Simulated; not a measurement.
Take Sc in the hcp (Mg type) structure (space group P6_3/mmc, No. 194; a = 3.277 Å, c = 5.086 Å) as the base.

Computed with plane-wave PAW DFT at the PBEsol level (unnamed code 420 eV), no spin-orbit coupling.

One change was made to it. Results:

The density grows by 6.637 g/cm³ (3.16 g/cm³ → 9.79 g/cm³); the c/a ratio increases by 0.241 to 1.793.

Question: Name the change that was made.
A) Sc → V
B) Sc → Ce
C) Sc → La

Answer: B, Sc → Ce. For comparison, the density in the other runs: Sc → La gives 6.69 g/cm³; Sc → V gives 6.35 g/cm³.

The 4f electrons are in the valence with no U and their state was not checked, so volumes and moments can be off: Ce comes out much denser here than the real metal at ambient conditions. Stability against distortions was not tested. For V in this form, whether it has been made was not checked. Starting moments died away, wholly or in part, for Sc → Ce and Sc → V; another magnetic solution may exist. The final runs are not spin-polarised. This is not the structure that V, Ce or La has at room temperature and ambient pressure (V is bcc, Ce fcc and La double hcp).
